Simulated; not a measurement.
Computed with PBE (plane waves to 420 eV, PAW).

Electrostatic potential energy of an electron, averaged over planes parallel to the surface, in eV from the Fermi level, for a constructed model of the (110) surface of bcc Fe, ferromagnetic, from a spin-polarised start, a pseudomorphic layer of Cr in the host's stacking (bottom of the slab: a bare face, its two planes held):

```json
[
 {"z (Å)": "3.56", "V (eV)": "4.80"},
 {"z (Å)": "3.86", "V (eV)": "4.80"},
 {"z (Å)": "4.16", "V (eV)": "4.79"},
 {"z (Å)": "4.45", "V (eV)": "4.79"},
 {"z (Å)": "4.75", "V (eV)": "4.78"},
 {"z (Å)": "5.05", "V (eV)": "4.77"},
 {"z (Å)": "5.34", "V (eV)": "4.73"},
 {"z (Å)": "5.64", "V (eV)": "4.66"},
 {"z (Å)": "5.94", "V (eV)": "4.52"},
 {"z (Å)": "6.23", "V (eV)": "4.21"},
 {"z (Å)": "6.53", "V (eV)": "3.57"},
 {"z (Å)": "6.83", "V (eV)": "2.25"},
 {"z (Å)": "7.12", "V (eV)": "-0.64"},
 {"z (Å)": "7.42", "V (eV)": "-7.70"},
 {"z (Å)": "7.72", "V (eV)": "-15.25"},
 {"z (Å)": "8.02", "V (eV)": "-18.22"},
 {"z (Å)": "8.31", "V (eV)": "-15.32"},
 {"z (Å)": "8.61", "V (eV)": "-7.92"},
 {"z (Å)": "8.91", "V (eV)": "-1.80"},
 {"z (Å)": "9.20", "V (eV)": "-2.68"},
 {"z (Å)": "9.50", "V (eV)": "-9.80"},
 {"z (Å)": "9.80", "V (eV)": "-16.52"},
 {"z (Å)": "10.09", "V (eV)": "-18.07"},
 {"z (Å)": "10.39", "V (eV)": "-13.71"},
 {"z (Å)": "10.69", "V (eV)": "-5.85"},
 {"z (Å)": "10.98", "V (eV)": "-1.19"},
 {"z (Å)": "11.28", "V (eV)": "-3.88"},
 {"z (Å)": "11.58", "V (eV)": "-11.61"},
 {"z (Å)": "11.88", "V (eV)": "-17.38"},
 {"z (Å)": "12.17", "V (eV)": "-17.52"},
 {"z (Å)": "12.47", "V (eV)": "-11.97"},
 {"z (Å)": "12.77", "V (eV)": "-4.18"},
 {"z (Å)": "13.06", "V (eV)": "-1.20"},
 {"z (Å)": "13.36", "V (eV)": "-5.68"},
 {"z (Å)": "13.66", "V (eV)": "-13.54"},
 {"z (Å)": "13.95", "V (eV)": "-18.01"},
 {"z (Å)": "14.25", "V (eV)": "-16.58"},
 {"z (Å)": "14.55", "V (eV)": "-9.92"},
 {"z (Å)": "14.84", "V (eV)": "-2.69"},
 {"z (Å)": "15.14", "V (eV)": "-1.51"},
 {"z (Å)": "15.44", "V (eV)": "-7.36"},
 {"z (Å)": "15.73", "V (eV)": "-14.98"},
 {"z (Å)": "16.03", "V (eV)": "-18.29"},
 {"z (Å)": "16.33", "V (eV)": "-15.62"},
 {"z (Å)": "16.62", "V (eV)": "-8.29"},
 {"z (Å)": "16.92", "V (eV)": "-1.92"},
 {"z (Å)": "17.22", "V (eV)": "-2.26"},
 {"z (Å)": "17.52", "V (eV)": "-9.07"},
 {"z (Å)": "17.81", "V (eV)": "-16.20"},
 {"z (Å)": "18.11", "V (eV)": "-18.39"},
 {"z (Å)": "18.41", "V (eV)": "-14.67"},
 {"z (Å)": "18.70", "V (eV)": "-7.16"},
 {"z (Å)": "19.00", "V (eV)": "-2.50"},
 {"z (Å)": "19.30", "V (eV)": "-5.96"},
 {"z (Å)": "19.59", "V (eV)": "-12.72"},
 {"z (Å)": "19.89", "V (eV)": "-16.50"},
 {"z (Å)": "20.19", "V (eV)": "-16.25"},
 {"z (Å)": "20.48", "V (eV)": "-11.91"},
 {"z (Å)": "20.78", "V (eV)": "-4.54"},
 {"z (Å)": "21.08", "V (eV)": "0.67"},
 {"z (Å)": "21.38", "V (eV)": "2.84"},
 {"z (Å)": "21.67", "V (eV)": "3.95"},
 {"z (Å)": "21.97", "V (eV)": "4.51"},
 {"z (Å)": "22.27", "V (eV)": "4.79"},
 {"z (Å)": "22.56", "V (eV)": "4.92"},
 {"z (Å)": "22.86", "V (eV)": "4.99"},
 {"z (Å)": "23.16", "V (eV)": "5.02"},
 {"z (Å)": "23.45", "V (eV)": "5.04"},
 {"z (Å)": "23.75", "V (eV)": "5.04"},
 {"z (Å)": "24.05", "V (eV)": "5.05"},
 {"z (Å)": "24.34", "V (eV)": "5.05"}
]
```

Model: 7-atom slab, 12.5 Å thick at the start, 16x16x1 mesh, Fermi-Dirac 0.1 eV, dipole correction, 2 atoms held, the rest relaxed; held to the start's symmetry, so lower structures may exist; spin-polarised, ending with about 13.4 μB a cell, the Cr moment started against the host's and nearly vanished (-0.1 μB); orders that need a larger cell were not tried, no spin-orbit, no U. It is one candidate, not shown to be the stable structure of the face.

The vacuum level lies 5.05 eV above the Fermi level over the top face and 4.80 eV above it under the bottom face.
